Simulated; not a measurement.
The parent structure is AlN in the wurtzite structure (space group P6_3mc, No. 186).

```yaml
crystal:
  lattice:
    - [3.11381, 0.00000, 0.00000]
    - [-1.55691, 2.69664, 0.00000]
    - [0.00000, 0.00000, 4.98335]
  atoms:
    - { symbol: Al, position: [0.33333, 0.66667, 0.00000] }
    - { symbol: Al, position: [0.66667, 0.33333, 0.50000] }
    - { symbol: N, position: [0.33333, 0.66667, 0.38200] }
    - { symbol: N, position: [0.66667, 0.33333, 0.88200] }
```

Cartesian axes are those of the cell as printed.

All numbers come from DFT with PBEsol, PAW potentials and a 420 eV plane-wave cutoff, scalar-relativistic without spin-orbit coupling.

Base values:

```
Item                                  Result
---------------------  ---------------------
Valence-band top at Γ  0.00, -0.22, -0.22 eV
```

One thing is altered: the cell is compressed by 1.20 % along x with no lateral relaxation, atoms relaxed at fixed cell.

What happens to the valence-band top at Γ, energy relative to the base and stress?

The valence-band top at Γ (three highest levels, from the VBM) changes from 0.00, -0.22, -0.22 eV to 0.00, -0.13, -0.22 eV; the energy goes up by 1.8 meV/atom; the stress (xx, yy, zz, yz, xz, xy; compression positive) amounts to (4.66, 1.69, 1.32, 0.00, 0.00, 0.00) GPa.

The levels and masses belong to the bands next to the band gap. The cells carry an imposed strain or load. No phonon test of stability was made.
